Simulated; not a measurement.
Al on the Ti site in rock-salt TiC. Computed with PBE, PAW (plane waves to 420 eV).

Input:

Input:
```yaml
crystal:
  lattice:
    - [8.66605488, 0.0, 0.0]
    - [0.0, 8.66605488, 0.0]
    - [0.0, 0.0, 8.66605488]
  atoms:
    - { symbol: Al, position: [0.0, 0.0, 0.0] }
    - { symbol: Ti, position: [0.0, 0.25, 0.25] }
    - { symbol: Ti, position: [0.25, 0.0, 0.25] }
    - { symbol: Ti, position: [0.25, 0.25, 0.0] }
    - { symbol: C, position: [0.0, 0.0, 0.25] }
    - { symbol: C, position: [0.0, 0.25, 0.0] }
    - { symbol: C, position: [0.25, 0.0, 0.0] }
    - { symbol: C, position: [0.25, 0.25, 0.25] }
    - { symbol: Ti, position: [0.0, 0.0, 0.5] }
    - { symbol: Ti, position: [0.0, 0.25, 0.75] }
    - { symbol: Ti, position: [0.25, 0.0, 0.75] }
    - { symbol: Ti, position: [0.25, 0.25, 0.5] }
    - { symbol: C, position: [0.0, 0.0, 0.75] }
    - { symbol: C, position: [0.0, 0.25, 0.5] }
    - { symbol: C, position: [0.25, 0.0, 0.5] }
    - { symbol: C, position: [0.25, 0.25, 0.75] }
    - { symbol: Ti, position: [0.0, 0.5, 0.0] }
    - { symbol: Ti, position: [0.0, 0.75, 0.25] }
    - { symbol: Ti, position: [0.25, 0.5, 0.25] }
    - { symbol: Ti, position: [0.25, 0.75, 0.0] }
    - { symbol: C, position: [0.0, 0.5, 0.25] }
    - { symbol: C, position: [0.0, 0.75, 0.0] }
    - { symbol: C, position: [0.25, 0.5, 0.0] }
    - { symbol: C, position: [0.25, 0.75, 0.25] }
    - { symbol: Ti, position: [0.0, 0.5, 0.5] }
    - { symbol: Ti, position: [0.0, 0.75, 0.75] }
    - { symbol: Ti, position: [0.25, 0.5, 0.75] }
    - { symbol: Ti, position: [0.25, 0.75, 0.5] }
    - { symbol: C, position: [0.0, 0.5, 0.75] }
    - { symbol: C, position: [0.0, 0.75, 0.5] }
    - { symbol: C, position: [0.25, 0.5, 0.5] }
    - { symbol: C, position: [0.25, 0.75, 0.75] }
    - { symbol: Ti, position: [0.5, 0.0, 0.0] }
    - { symbol: Ti, position: [0.5, 0.25, 0.25] }
    - { symbol: Ti, position: [0.75, 0.0, 0.25] }
    - { symbol: Ti, position: [0.75, 0.25, 0.0] }
    - { symbol: C, position: [0.5, 0.0, 0.25] }
    - { symbol: C, position: [0.5, 0.25, 0.0] }
    - { symbol: C, position: [0.75, 0.0, 0.0] }
    - { symbol: C, position: [0.75, 0.25, 0.25] }
    - { symbol: Ti, position: [0.5, 0.0, 0.5] }
    - { symbol: Ti, position: [0.5, 0.25, 0.75] }
    - { symbol: Ti, position: [0.75, 0.0, 0.75] }
    - { symbol: Ti, position: [0.75, 0.25, 0.5] }
    - { symbol: C, position: [0.5, 0.0, 0.75] }
    - { symbol: C, position: [0.5, 0.25, 0.5] }
    - { symbol: C, position: [0.75, 0.0, 0.5] }
    - { symbol: C, position: [0.75, 0.25, 0.75] }
    - { symbol: Ti, position: [0.5, 0.5, 0.0] }
    - { symbol: Ti, position: [0.5, 0.75, 0.25] }
    - { symbol: Ti, position: [0.75, 0.5, 0.25] }
    - { symbol: Ti, position: [0.75, 0.75, 0.0] }
    - { symbol: C, position: [0.5, 0.5, 0.25] }
    - { symbol: C, position: [0.5, 0.75, 0.0] }
    - { symbol: C, position: [0.75, 0.5, 0.0] }
    - { symbol: C, position: [0.75, 0.75, 0.25] }
    - { symbol: Ti, position: [0.5, 0.5, 0.5] }
    - { symbol: Ti, position: [0.5, 0.75, 0.75] }
    - { symbol: Ti, position: [0.75, 0.5, 0.75] }
    - { symbol: Ti, position: [0.75, 0.75, 0.5] }
    - { symbol: C, position: [0.5, 0.5, 0.75] }
    - { symbol: C, position: [0.5, 0.75, 0.5] }
    - { symbol: C, position: [0.75, 0.5, 0.5] }
    - { symbol: C, position: [0.75, 0.75, 0.75] }
  host:
    repeats: [2, 2, 2]
    atoms:
      - { symbol: Ti, position: [0.0, 0.0, 0.0] }
      - { symbol: Ti, position: [0.0, 0.5, 0.5] }
      - { symbol: Ti, position: [0.5, 0.0, 0.5] }
      - { symbol: Ti, position: [0.5, 0.5, 0.0] }
      - { symbol: C, position: [0.0, 0.0, 0.5] }
      - { symbol: C, position: [0.0, 0.5, 0.0] }
      - { symbol: C, position: [0.5, 0.0, 0.0] }
      - { symbol: C, position: [0.5, 0.5, 0.5] }
basis:
  ecutwfc: 420
  ecutrho_ratio: 4
  xc_grid: 2
kpoints:
  mp_grid: { grid: [4, 4, 4], shift: [0.5, 0.5, 0.5] }
hamiltonian:
  xc: pbe
  dispersion: none
  pseudopotentials: { kind: paw }
scf:
  n_extra_bands: 60
  occupations: { method: fermi_dirac, width: 0.05 }
relax:
  f_tol: 0.02
  max_steps: 90
checkpoint:
  write: qp0m0.run
  write_every: 1000
output:
  forces: true
```

Output (later SCF tables left out, long numbers rounded):

```
Relaxation: its limit of steps is 90 (relax.max_steps)
WARN dft: RAYON_NUM_THREADS=4 ignored (pool sized by the plan → 4); use --threads N
Pseudopotentials: kind: paw
Pseudopotential: Al, paw, valence charge 3
Pseudopotential: Ti, paw, valence charge 12
Pseudopotential: C, paw, valence charge 4
Functional definition: PBE
Crystal: 64 atoms, lattice volume = 650.825 Å³
Basis set: ecut = 420 eV, 12797 PW (Γ), exchange–correlation on 120×120×120 points (8 copies of the dense FFT grid, shifted against one another)
Bands: 312, of which v1, the nominal top of the filled ones, is band 252 counted from 1 (251 counted from 0)
Symmetry: 48 space group operations
Space group: Pm-3m (ITA 221), of the structure as read, at distance tolerance 8.7e-5 Å
k-points: 4 of 64
Initial density: superposition of atomic densities (neutral atoms: chi_scale 0, normalization atom), corrected by the library's trained network
Initial wavefunctions: pseudopotential atomic-orbital guess
Eigensolver: davidson
Functional: x = pbe(κ = 0.804, μ = 0.219515), c = pbe(β = 0.066725)
SCF iter   1: F=—  HF=-86107.204360 eV  |F-HF|=—  |Δ(HF+E_count)|=         —  Δρ=4.68e-3  dr2=2.29e-1  ethr=1.77e-3  ⟨swp⟩=4.2  Hψ=4518  notcnv=0  defer=4
all-band conjugate gradients solve this SCF's bands
preconditioner: auto → Kerker (q_TF=auto, 2.614 Å⁻¹)
SCF iter   2: F=—  HF=-86107.175625 eV  |F-HF|=—  |Δ(HF+E_count)|=   2.87e-2  Δρ=2.31e-3  dr2=7.34e-2  ethr=4.56e-5  ⟨swp⟩=2.0  Hψ=1666  notcnv=0  defer=95
SCF iter   3: F=—  HF=-86107.167725 eV  |F-HF|=—  |Δ(HF+E_count)|=   7.90e-3  Δρ=6.10e-4  dr2=8.13e-3  ethr=1.46e-5  ⟨swp⟩=2.0  Hψ=1370  notcnv=0  defer=95
SCF iter   4: F=—  HF=-86107.165310 eV  |F-HF|=—  |Δ(HF+E_count)|=   2.42e-3  Δρ=1.92e-4  dr2=1.12e-3  ethr=1.62e-6  ⟨swp⟩=2.0  Hψ=1399  notcnv=0  defer=95
SCF iter   5: F=—  HF=-86107.165178 eV  |F-HF|=—  |Δ(HF+E_count)|=   1.32e-4  Δρ=6.78e-5  dr2=8.78e-5  ethr=2.23e-7  ⟨swp⟩=2.0  Hψ=1559  notcnv=0  defer=120
SCF iter   6: F=-86107.165166 eV  HF=-86107.165169 eV  |F-HF|=2.99e-6  |Δ(HF+E_count)|=   9.67e-6  Δρ=1.79e-5  dr2=4.12e-6  ethr=1.99e-9  ⟨swp⟩=2.0  Hψ=3843  notcnv=0
SCF 1 converged in 6 iterations: F = -86107.165166 eV  dr2 = 4.12e-6
relax step   1: F+E_penalty+E_count = -86107.16516553 eV  Δ(F+E_penalty+E_count) = +0.000e0 eV  max|allowed force component| = 1.572e-1 eV/Å  Δτ_max = 0.0000 Å  (6 SCF iters, dr2 threshold 1.00e-5 eV, accepted)
relax step   2: F+E_penalty+E_count = -86107.18267813 eV  Δ(F+E_penalty+E_count) = -1.751e-2 eV  max|allowed force component| = 3.360e-2 eV/Å  Δτ_max = 0.0082 Å  (6 SCF iters, dr2 threshold 1.54e-6 eV, accepted)
relax step   3: F+E_penalty+E_count = -86107.18453242 eV  Δ(F+E_penalty+E_count) = -1.854e-3 eV  max|allowed force component| = 8.100e-3 eV/Å  Δτ_max = 0.0031 Å  (7 SCF iters, accepted)
the relaxation is at rest under the 48 symmetry operations that the run kept from its start: a minimum is not shown …
SCF converged after 7 iterations
Free energy (F): -86107.184532 eV
Harris-Foulkes:  -86107.184532 eV  (|F-HF|=6.01e-9)
Internal energy: -86107.075205 eV  (E = F + TS)
E sigma→0 (E₀):  -86107.129869 eV
Entropy (-TS):   -0.109327 eV (-1.708 meV/atom)
Fermi energy:    14.440638 eV
--- Per-component energies (eV) ---
  E_band       = -3469.777291
  E_kinetic    = 11343.858323
  E_local      = -24902.564154  (includes V_loc(G=0)·N_el)
  E_nonlocal   = 1026.014730
  E_hartree    = 10149.670337
  E_xc         = -4657.965756
  E_vxc        = -5795.913916  (∫ρ·V_xc dr)
  E_paw        = -36067.645732  (= ΣΔE_a)
  E_vpaw       = -5440.511382  (= ΣTr[D̂ρ^β])
  E_aug_tail   = 0.004680  (compensation charges beyond the density's cutoff)
  E_ewald      = -42998.447633
  E_smearing   = -0.109327  (= −TS)
  E_closure    = -0.000000  (closes the sum)
  Σ components = -86107.184532   (vs F -86107.184532, Δ=0.00e0)
  [band-id]    e_kinetic+e_local+e_nonlocal+2·e_hartree+e_vxc+e_vpaw+e_augmentation_tail = -3469.771046   (vs E_band -3469.777291, Δ=6.25e-3)
--- Forces (eV/Å), atoms counted from 1 ---
  atom   1  Al     0.00000000     0.00000000    -0.00000000
  atom   2  Ti    -0.00000000    -0.00086698    -0.00086698
  atom   3  Ti    -0.00086698     0.00000000    -0.00086698
  atom   4  Ti    -0.00086698    -0.00086698     0.00000000
  atom   5  C      0.00000000    -0.00000000    -0.00809969
  atom   6  C      0.00000000    -0.00809969     0.00000000
  atom   7  C     -0.00809969    -0.00000000     0.00000000
  atom   8  C     -0.00459472    -0.00459472    -0.00459472
  atom   9  Ti     0.00000000    -0.00000000     0.00000000
  atom  10  Ti    -0.00000000    -0.00086698     0.00086698
  atom  11  Ti    -0.00086698     0.00000000     0.00086698
  atom  12  Ti     0.00078667     0.00078667     0.00000000
  atom  13  C      0.00000000    -0.00000000     0.00809969
  atom  14  C      0.00000000    -0.00491542     0.00000000
  atom  15  C     -0.00491542     0.00000000     0.00000000
  atom  16  C     -0.00459472    -0.00459472     0.00459472
  atom  17  Ti     0.00000000    -0.00000000    -0.00000000
  atom  18  Ti     0.00000000     0.00086698    -0.00086698
  atom  19  Ti     0.00078667     0.00000000     0.00078667
  atom  20  Ti    -0.00086698     0.00086698     0.00000000
  atom  21  C      0.00000000     0.00000000    -0.00491542
  atom  22  C     -0.00000000     0.00809969     0.00000000
  atom  23  C     -0.00491542    -0.00000000     0.00000000
  atom  24  C     -0.00459472     0.00459472    -0.00459472
  atom  25  Ti     0.00000000    -0.00000000     0.00000000
  atom  26  Ti     0.00000000     0.00086698     0.00086698
  atom  27  Ti     0.00078667     0.00000000    -0.00078667
  atom  28  Ti     0.00078667    -0.00078667     0.00000000
  atom  29  C      0.00000000     0.00000000     0.00491542
  atom  30  C      0.00000000     0.00491542     0.00000000
  atom  31  C     -0.00438313    -0.00000000    -0.00000000
  atom  32  C     -0.00459472     0.00459472     0.00459472
  atom  33  Ti     0.00000000    -0.00000000     0.00000000
  atom  34  Ti    -0.00000000     0.00078667     0.00078667
  atom  35  Ti     0.00086698    -0.00000000    -0.00086698
  atom  36  Ti     0.00086698    -0.00086698     0.00000000
  atom  37  C      0.00000000     0.00000000    -0.00491542
  atom  38  C      0.00000000    -0.00491542     0.00000000
  atom  39  C      0.00809969     0.00000000     0.00000000
  atom  40  C      0.00459472    -0.00459472    -0.00459472
  atom  41  Ti     0.00000000    -0.00000000     0.00000000
  atom  42  Ti    -0.00000000     0.00078667    -0.00078667
  atom  43  Ti     0.00086698    -0.00000000     0.00086698
  atom  44  Ti    -0.00078667     0.00078667     0.00000000
  atom  45  C      0.00000000     0.00000000     0.00491542
  atom  46  C      0.00000000    -0.00438313     0.00000000
  atom  47  C      0.00491542    -0.00000000     0.00000000
  atom  48  C      0.00459472    -0.00459472     0.00459472
  atom  49  Ti     0.00000000    -0.00000000    -0.00000000
  atom  50  Ti     0.00000000    -0.00078667     0.00078667
  atom  51  Ti    -0.00078667    -0.00000000     0.00078667
  atom  52  Ti     0.00086698     0.00086698     0.00000000
  atom  53  C      0.00000000     0.00000000    -0.00438313
  atom  54  C     -0.00000000     0.00491542     0.00000000
  atom  55  C      0.00491542     0.00000000     0.00000000
  atom  56  C      0.00459472     0.00459472    -0.00459472
  atom  57  Ti     0.00000000    -0.00000000     0.00000000
  atom  58  Ti     0.00000000    -0.00078667    -0.00078667
  atom  59  Ti    -0.00078667    -0.00000000    -0.00078667
  atom  60  Ti    -0.00078667    -0.00078667     0.00000000
  atom  61  C      0.00000000    -0.00000000     0.00438313
  atom  62  C     -0.00000000     0.00438313     0.00000000
  atom  63  C      0.00438313     0.00000000    -0.00000000
  atom  64  C      0.00459472     0.00459472     0.00459472
  max |Σ_I F_I| component: 2.34e-17 eV/Å
--- Band table ---
  band table: none
--- Relaxed structure (3 steps of the walk, 3 accepted, 0 SCFs on fresh bases) ---
  F+E_penalty+E_count = -86107.18453242 eV   max|allowed force component| = 8.100e-3 eV/Å
  atoms:
    - { symbol: Al, position: [-1.44657e-20, 1.0947e-20, 3.51869e-21] }
    - { symbol: Ti, position: [-1.44657e-20, 0.249118, 0.249118] }
    - { symbol: Ti, position: [0.249118, 1.0947e-20, 0.249118] }
    - { symbol: Ti, position: [0.249118, 0.249118, 3.51869e-21] }
    - { symbol: C, position: [-1.44657e-20, 1.0947e-20, 0.250771] }
    - { symbol: C, position: [-1.44657e-20, 0.250771, 3.51869e-21] }
    - { symbol: C, position: [0.250771, 1.0947e-20, 3.51869e-21] }
    - { symbol: C, position: [0.249589, 0.249589, 0.249589] }
    - { symbol: Ti, position: [-1.44657e-20, 1.0947e-20, 0.5] }
    - { symbol: Ti, position: [-1.44657e-20, 0.249118, 0.750882] }
    - { symbol: Ti, position: [0.249118, 1.0947e-20, 0.750882] }
    - { symbol: Ti, position: [0.249761, 0.249761, 0.5] }
    - { symbol: C, position: [-1.44657e-20, 1.0947e-20, 0.749229] }
    - { symbol: C, position: [-1.44657e-20, 0.250149, 0.5] }
    - { symbol: C, position: [0.250149, 1.0947e-20, 0.5] }
    - { symbol: C, position: [0.249589, 0.249589, 0.750411] }
    - { symbol: Ti, position: [-1.44657e-20, 0.5, 3.51869e-21] }
    - { symbol: Ti, position: [-1.44657e-20, 0.750882, 0.249118] }
    - { symbol: Ti, position: [0.249761, 0.5, 0.249761] }
    - { symbol: Ti, position: [0.249118, 0.750882, 3.51869e-21] }
    - { symbol: C, position: [-1.44657e-20, 0.5, 0.250149] }
    - { symbol: C, position: [-1.44657e-20, 0.749229, 3.51869e-21] }
    - { symbol: C, position: [0.250149, 0.5, 3.51869e-21] }
    - { symbol: C, position: [0.249589, 0.750411, 0.249589] }
    - { symbol: Ti, position: [-1.44657e-20, 0.5, 0.5] }
    - { symbol: Ti, position: [-1.44657e-20, 0.750882, 0.750882] }
    - { symbol: Ti, position: [0.249761, 0.5, 0.750239] }
    - { symbol: Ti, position: [0.249761, 0.750239, 0.5] }
    - { symbol: C, position: [-1.44657e-20, 0.5, 0.749851] }
    - { symbol: C, position: [-1.44657e-20, 0.749851, 0.5] }
    - { symbol: C, position: [0.249927, 0.5, 0.5] }
    - { symbol: C, position: [0.249589, 0.750411, 0.750411] }
    - { symbol: Ti, position: [0.5, 1.0947e-20, 3.51869e-21] }
    - { symbol: Ti, position: [0.5, 0.249761, 0.249761] }
    - { symbol: Ti, position: [0.750882, 1.0947e-20, 0.249118] }
    - { symbol: Ti, position: [0.750882, 0.249118, 3.51869e-21] }
    - { symbol: C, position: [0.5, 1.0947e-20, 0.250149] }
    - { symbol: C, position: [0.5, 0.250149, 3.51869e-21] }
    - { symbol: C, position: [0.749229, 1.0947e-20, 3.51869e-21] }
    - { symbol: C, position: [0.750411, 0.249589, 0.249589] }
    - { symbol: Ti, position: [0.5, 1.0947e-20, 0.5] }
    - { symbol: Ti, position: [0.5, 0.249761, 0.750239] }
    - { symbol: Ti, position: [0.750882, 1.0947e-20, 0.750882] }
    - { symbol: Ti, position: [0.750239, 0.249761, 0.5] }
    - { symbol: C, position: [0.5, 1.0947e-20, 0.749851] }
    - { symbol: C, position: [0.5, 0.249927, 0.5] }
    - { symbol: C, position: [0.749851, 1.0947e-20, 0.5] }
    - { symbol: C, position: [0.750411, 0.249589, 0.750411] }
    - { symbol: Ti, position: [0.5, 0.5, 3.51869e-21] }
    - { symbol: Ti, position: [0.5, 0.750239, 0.249761] }
    - { symbol: Ti, position: [0.750239, 0.5, 0.249761] }
    - { symbol: Ti, position: [0.750882, 0.750882, 3.51869e-21] }
    - { symbol: C, position: [0.5, 0.5, 0.249927] }
    - { symbol: C, position: [0.5, 0.749851, 3.51869e-21] }
    - { symbol: C, position: [0.749851, 0.5, 3.51869e-21] }
    - { symbol: C, position: [0.750411, 0.750411, 0.249589] }
    - { symbol: Ti, position: [0.5, 0.5, 0.5] }
    - { symbol: Ti, position: [0.5, 0.750239, 0.750239] }
    - { symbol: Ti, position: [0.750239, 0.5, 0.750239] }
    - { symbol: Ti, position: [0.750239, 0.750239, 0.5] }
    - { symbol: C, position: [0.5, 0.5, 0.750073] }
    - { symbol: C, position: [0.5, 0.750073, 0.5] }
    - { symbol: C, position: [0.750073, 0.5, 0.5] }
    - { symbol: C, position: [0.750411, 0.750411, 0.750411] }
```
